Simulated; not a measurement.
Start from RbZnBr$_{3}$ in the cubic perovskite structure (space group Pm-3m, No. 221; a = 5.2494 Å; a hypothetical phase, not in the database extracts checked).

All numbers come from r2SCAN/PAW, without spin-orbit coupling.

One change was made to it. Results:

The lattice parameter a shrinks by 0.079 Å, from 5.249 Å to 5.170 Å.

### Question
Which of these changes matches the shift?
A) Rb → Li
B) Rb → K
C) Rb → Sr

### Answer
A, Rb → Li. For comparison, the lattice parameter a in the other runs: Rb → K gives 5.219 Å; Rb → Sr gives 5.279 Å.

Whether these cells are dynamically stable was not tested. As relaxed here, LiZnBr3, KZnBr3 and SrZnBr3 are hypothetical phases, not in the database extracts checked. The final runs are not spin-polarised. An odd electron count without spin: SrZnBr3. Many cubic perovskites are stable only at high temperature; tilts and polar distortions were not tested.
